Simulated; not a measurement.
A user runs the unnamed code on Fe₂O₃ (R-3c, 10 atoms in the cell) and asks whether the run is sound. The aim is a self-consistent single point with DFT, PBE, plane waves, PAW files.

Input:

Unnamed-code input:
```yaml
# Fe2O3
crystal:
  lattice:
    - [2.507761, 1.447856, 4.522562]
    - [-2.507761, 1.447856, 4.522562]
    - [0.000000, -2.895713, 4.522562]
  atoms:
    - { symbol: Fe, position: [0.854820, 0.854820, 0.854820], spin: 4.0 }
    - { symbol: Fe, position: [0.145180, 0.145180, 0.145180], spin: 4.0 }
    - { symbol: Fe, position: [0.645180, 0.645180, 0.645180], spin: 4.0 }
    - { symbol: Fe, position: [0.354820, 0.354820, 0.354820], spin: 4.0 }
    - { symbol: O, position: [0.444600, 0.750000, 0.055400] }
    - { symbol: O, position: [0.555400, 0.250000, 0.944600] }
    - { symbol: O, position: [0.055400, 0.444600, 0.750000] }
    - { symbol: O, position: [0.944600, 0.555400, 0.250000] }
    - { symbol: O, position: [0.750000, 0.055400, 0.444600] }
    - { symbol: O, position: [0.250000, 0.944600, 0.555400] }
basis:
  ecutwfc: 30.9 Ry
  ecutrho_ratio: 2
kpoints:
  mp_grid: { grid: [4, 4, 4] }
hamiltonian:
  xc: pbe
  pseudopotentials: { paw: { folder: ./paw }, kind: paw }
magnetization:
  spin_polarized: true
scf:
  occupations: { method: methfessel_paxton, width: 0.0073 Ry }
output:
  forces: true
  eigenvalues: true
  stress: true
```

The program printed (abridged):

```
WARN basis.ecutrho_ratio = 2 (ecutrho = 840.8318350010292 eV) is below the records' recommended cutoff
settings of this run that can trade accuracy for cost: basis.ecutrho_ratio < 4. Do not mix this run's numbers with those of runs without the same settings …
WARN dft: RAYON_NUM_THREADS=1 ignored (pool sized by the plan → 1); use --threads N
Pseudopotentials: kind: paw
Pseudopotential: Fe, paw, valence charge 16
Pseudopotential: O, paw, valence charge 6
Crystal: 10 atoms, lattice volume = 98.525 Å³
Basis set: ecut = 420.4159175005146 eV, 1911 PW (Γ), exchange–correlation on 60×60×60 points (8 copies of the dense FFT grid, shifted against one another)
Bands: 70, of which v1, the nominal top of the filled ones, is band 50 counted from 1 (49 counted from 0)
Symmetry: 12 space group operations
Space group: R-3c (ITA 167), of the structure as read, at distance tolerance 4.6e-5 Å
Magnetic group: BNS 167.103 (UNI 1333), of the structure as read, at distance tolerance 4.6e-5 Å
k-points: 13 of 64
Initial density: superposition of atomic densities (chi_scale 0.1, normalization cell, long waves kept (reshape's long-wave potential 0.00 eV rms))
Starting moments: Σ|m| = 16 μB on 4 of 10 sites
Initial wavefunctions: pseudopotential atomic-orbital guess
Eigensolver: davidson
Functional: x = pbe(κ = 0.804, μ = 0.2195149727645171), c = pbe(β = 0.06672455060314922)
SCF iter   1: F=—  HF=-21321.562940 eV  |F-HF|=—  |Δ(HF+E_count)|=         —  Δρ=1.05e-1 (↑3.48e-2 ↓1.05e-1)  dr2=1.08e1  dr2_m=2.53e0  M=12.078 μB ∫|m|=12.131 μB  β_m=0.30  ethr=3.10e-3  ⟨swp⟩=5.3  Hψ=5865  notcnv=0  defer=25
Mixer restart at iter 1: flushing history
all-band conjugate gradients solve this SCF's bands
preconditioner: auto → Kerker (q_TF=auto, 2.735 Å⁻¹)
   [... lines left out ...]
SCF iter  17: F=—  HF=-21322.652806 eV  |F-HF|=—  |Δ(HF+E_count)|=   1.51e-6  S|Δr|=    0.00e0  Δρ=1.80e-5 (↑7.76e-6 ↓1.80e-5)  dr2=4.17e-7  dr2_m=5.66e-8  M=13.296 μB ∫|m|=13.331 μB  β_m=0.88  ethr=6.80e-10  ⟨swp⟩=2.0  Hψ=2934  notcnv=0  defer=193
SCF iter  18: F=-21322.652807 eV  HF=-21322.652807 eV  |F-HF|=1.36e-8  |Δ(HF+E_count)|=   2.08e-7  S|Δr|=    0.00e0  Δρ=3.55e-6 (↑3.48e-6 ↓3.55e-6)  dr2=1.78e-8  dr2_m=8.04e-9  M=13.297 μB ∫|m|=13.331 μB  ethr=1.00e-10  ⟨swp⟩=8.5  Hψ=8631  notcnv=0
SCF 1 converged in 18 iterations: F = -21322.652807 eV  dr2 = 1.78e-8
Crystal: 10 atoms, lattice volume = 98.525 Å³
Initial density: read from a saved state, or passed on in memory by an earlier SCF of this step, an earlier step, the calling program or the single point that …
Starting moments: Σ|m| = 16 μB on 4 of 10 sites; this step starts from the density that it was given
Initial wavefunctions: those read from a saved state, or passed on in memory by an earlier step or the calling program
iter 1 solved again at ethr=2.41e-6 eV; its pass at ethr=3.10e-3 eV (dr2=2.41e-3 eV) is discarded
   [... lines left out ...]
preconditioner: auto → Kerker (q_TF=auto, 2.735 Å⁻¹)
spin=Collinear: Kerker preconditioning applied to the charge; magnetization (m = ρ↑ − ρ↓) channel mixes plain (no charge-response kernel on spin).
Crystal: 10 atoms, lattice volume = 98.525 Å³
preconditioner: auto → Kerker (q_TF=auto, 2.735 Å⁻¹)
spin=Collinear: Kerker preconditioning applied to the charge; magnetization (m = ρ↑ − ρ↓) channel mixes plain (no charge-response kernel on spin).
WARN: an SCF from antiferromagnetic starting moments (-4.00, -4.00, 4.00, 4.00, 0.00, 0.00, 0.00, 0.00, 0.00, 0.00 Bohr magnetons, atom by atom) was not made, …
Absolute magnetization: 13.3313 μB (∫|ρ↑−ρ↓|, with the PAW one-centre terms)
Free energy (F): -21322.652807 eV
Fermi energy:    11.888652 eV
   [... lines left out ...]
  P = ⅓ Tr σ = -0.9872 GPa (-9.872 kbar)
  The stress holds the Pulay correction, which leaves out the density cutoff's part. Without it, at fixed plane waves, as pw.x and ABINIT print it …
settings of this run that can trade accuracy for cost: basis.ecutrho_ratio < 4. Do not mix this run's numbers with those of runs without the same settings …
```

Problem. Is this run sound? If not, what is wrong?

Solution. The run is not sound. One fault is a density cutoff or grid that is too coarse. Another is the ferromagnetic start: hematite is an antiferromagnetic insulator, and the log warns that no run from antiferromagnetic moments was made. The density and potential grid has to resolve products of orbitals and any augmentation charge. To fix the first, restore the density cutoff; for the second, set antiferromagnetic starting moments. The run converged, with 29 iterations in all over 2 SCF loops without an error; against the same ferromagnetic input with the default density cutoff the free energy goes down by 3.1 meV/atom, the pressure goes from -1.61 to -0.99 GPa, the largest force hardly changes (0.896 to 0.899 eV/Å) and the size of the net moment stays at 1.33 μB/atom. The full log also holds (shortened here): “WARN basis.ecutrho_ratio = 2 (ecutrho = 840.8318350010292 eV) is below the records' recommended cutoff”. At a fixed set of plane waves, without the program's Pulay estimate, the pressure is -1.57 GPa against -2.18 GPa.

An input that mends the density cutoff alone, and stays ferromagnetic, differs in this line:
```diff
-  ecutrho_ratio: 2
```

With that input, the run converged, with 29 iterations in all over 2 SCF loops: free energy E − TS (on the zero of these files) -21322.6222 eV; Fermi level (on the code's own zero) 11.89 eV; pressure -1.61 GPa; largest force (vector length) 0.896 eV/Å; size of the cell's spin moment 13.29 μB (DFT, PBE, plane waves, PAW files).

On the input with the default density cutoff: its state is a ferromagnetic metal, not hematite's ground state. The starting cell comes from a database of computed structures (which also holds hypothetical and non-ambient phases and stackings), without a prior relaxation at this level. Its lattice was rescaled by a random factor within 2.5 % of one. The magnetic order is the one reached from the typed start; others were not searched systematically. The program warned that, by what it read of turns of the moments, another magnetic order lies lower. The unnamed code's pressure includes its estimate of the finite-basis (Pulay) stress. Without the estimate this run gives -2.18 GPa.
